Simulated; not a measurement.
This concerns the reaction energy. Reaction: 2 SnO (P4/nmm) → SnO2 (rutile) + Sn (grey tin). Negative: the products are lower in energy.

SnO2 (rutile, P4₂/mnm), 6 atoms in the cell, k-point mesh 10×8×8 on the run's own vectors.
SnO2 has the tetragonal space group P4₂/mnm (No. 136), the rutile structure, Pearson symbol tP6. Conventional cell: a = 4.793 Å, b = 4.793 Å, c = 3.230 Å, α = 90.00°, β = 90.00°, γ = 90.00°. Sn on 2a sees 6 O at 2.076–2.082 Å (octahedral). O on 4f is surrounded by 3 Sn at 2.076–2.082 Å (trigonal planar). (Neighbours: up to the widest gap in distance over summed covalent radii, below 1.35, at either atom; cation-cation and far metal-metal contacts left out.)

Sn (grey tin, Fd-3m), 2 atoms in the cell, k-point mesh 16×16×16 on the run's own vectors. Conventional cell: a = 6.575 Å, b = 6.575 Å, c = 6.575 Å, α = 90.00°, β = 90.00°, γ = 90.00°.

SnO (P4/nmm), 4 atoms in the cell; metallic (partly filled levels) with PBE, k-point mesh 10×10×8 on the run's own vectors.
```
CELL_PARAMETERS angstrom
      3.83687     0.00000     0.00000
      0.00000     3.83687     0.00000
      0.00000     0.00000     4.76047
ATOMIC_POSITIONS crystal
  Sn 0.00000 0.50000 0.24341
  Sn 0.50000 0.00000 0.75659
  O  0.50000 0.50000 0.00000
  O  0.00000 0.00000 0.00000
```

Plane-wave PAW calculations with the program, its default PAW set, cutoff 420 eV, 500 eV for r2SCAN. The structures are at rest with PBE+D3(BJ); other levels are single points on them. Neutral cells; Fermi-Dirac smearing of at most 0.10 eV in the solids, energies taken to zero width. The lattices are those relaxed with PBE+D3(BJ), so at other levels the solids can be strained, which adds to the spread. A dispersion term (D3(BJ), or D4 for r2SCAN) was computed beside these levels and is taken off wherever the name lacks it. Static lattices, no vibrational contributions. The structures are the rest points that the relaxations reached, not proven lowest. The runs are scalar-relativistic, without spin-orbit coupling.

### Question
Give the value at the level PBE.

### Answer
0.18 eV, for 2 SnO (P4/nmm) → SnO2 (rutile) + Sn (grey tin).

### Question
List the value at the remaining levels and say how far they part.

### Answer
```csv
Functional,value (eV),less PBE
r2SCAN,-0.17,-0.35
r2SCAN+D4,-0.19,-0.37
```

The levels span 0.37 eV, from r2SCAN+D4 (-0.19) to PBE (0.18). They disagree on the sign.
